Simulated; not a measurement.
The parent structure is NaI in the rock salt structure (space group Fm-3m, No. 225; a = 6.4021 Å). Axes: x, y, z lie along the cube axes.

All numbers come from PBEsol, no spin-orbit coupling.

Before the change:

```
Item       Result
--------  -------
Band gap  3.60 eV
```

The change: uniaxial strain ε_zz = −0.50 %, all other strain components held at zero; the atoms relax in the strained cell.

Q: How does this affect the band gap?

A: The band gap rises by 0.01 eV (3.60 eV → 3.61 eV).

Q: Estimate the effect on the stress.

A: The stress (xx, yy, zz, yz, xz, xy; compression positive) comes out as (0.05, 0.05, 0.19, 0.00, 0.00, 0.00) GPa.

Spin-orbit coupling, missing from the scalar runs, can matter with I. No phonon test of stability was made.
